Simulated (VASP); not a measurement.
## GaN: transverse stress against strain

GaN (wurtzite, P6_3mc, 11.359 Å³/atom and stress up to 0.25 GPa in the relaxed cell, c along z) under a strain ε along a direction in the basal plane (axis x), the other axes held. PBEsol in VASP (plane waves, PAW), 600 eV, 12×12×6 Γ-centred mesh, Gaussian smearing 0.05 eV; ions are relaxed, or left where forces stay under 0.02 eV/Å, within the symmetry of each cell. Stress is positive for a compressed cell.

Here s stands for strain and y for stress zz.

```csv
strain (%),stress zz (GPa)
-3.00,?
-1.50,1.47
-1.00,1.01
-0.50,0.51
0.00,-0.01
0.50,-0.40
1.00,-0.86
1.50,-1.27
```

The 7 complete rows are fitted with a straight line, y against s. Means: s 0, y 0.064. About the means, the sum of products is -6.4350 and the sum of squares of s is 7.0000; the slope is their ratio. Least squares gives y = 0.064 - 0.9193·s. Residuals (row less fit): 0.027, 0.027, -0.014, -0.074, -0.004, -0.005, 0.045; standard error 0.043 (degrees of freedom: 5). The slope gives the elastic constant C13 = 92 ± 2 GPa (± standard error of the fit, which holds the terms cut off).

Task: Estimate the missing y (s = -3.00); what did the run itself give?

Result: y = 0.064 - 0.9193 × (-3.0) = 2.822 GPa. The calculation gives 3.01 GPa, 0.188 GPa above the prediction (4.4 % of the range of y in the table). The row lies outside the fitted rows, so this is an extrapolation. From the scatter of the fitted rows alone, a prediction at this place has a standard error of 0.067 GPa, so the miss is 2.8 times that.

A polynomial of degree 2 through the 12 other runs of the series gives 3.02 there, so most of the miss is curvature that the fit leaves out. Rows are the converged runs of the series near zero and its far end, less any whose ions stayed unrelaxed beside relaxed ones; series whose fitted rows scatter by over a few per cent of the range, as at a crossing or softening among them, aren't shown in this form. Most that stay on the fit to the last digits aren't either.
